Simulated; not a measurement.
Alloy series in Si

Base system: Si in the diamond structure (space group Fd-3m, No. 227).

```
Si
1.0
    0.00000     2.73515     2.73515
    2.73515     0.00000     2.73515
    2.73515     2.73515     0.00000
Si
2
Direct
  0.50000   0.50000   0.50000
  0.75000   0.75000   0.75000
```

The other end (x = 1) is Ge in the diamond structure (space group Fd-3m, No. 227): 23.91 Å³/atom and gap zero in PBE.

Ge replaces a fraction x of Si; each row is one arrangement (x, atoms in the cell, starting space group or random), fully relaxed.

Levels (PAW): PBE (420 eV, without spin-orbit coupling); r2SCAN (500 eV, no SOC).

The base cell above is that of PBE; each level relaxes its own structures.

```tsv
case	volume per atom, PBE	volume per atom, r2SCAN
x(Ge) = 0.25, 8 atoms, Cmcm	21.19 Å³	20.75 Å³
x(Ge) = 0.5, 8 atoms, Pmm2	21.96 Å³	21.34 Å³
x(Ge) = 0.875, 8 atoms, Amm2	23.38 Å³	22.44 Å³
```

PBE lies above r2SCAN in every row, by 0.44 Å³ to 0.94 Å³. They put the cases in the same order.

These are small ordered cells, not random alloys; other orderings at the same x differ. No phonon test of stability was made. The real Ge has an indirect gap at ambient pressure; r2SCAN orders its close-lying valleys differently. All final runs are without spin polarisation. Gaps under 0.05 eV, about the width of the smearing, are given as zero. A zero or small gap of Ge and SiGe7 can be the functional's error rather than a property of the material.
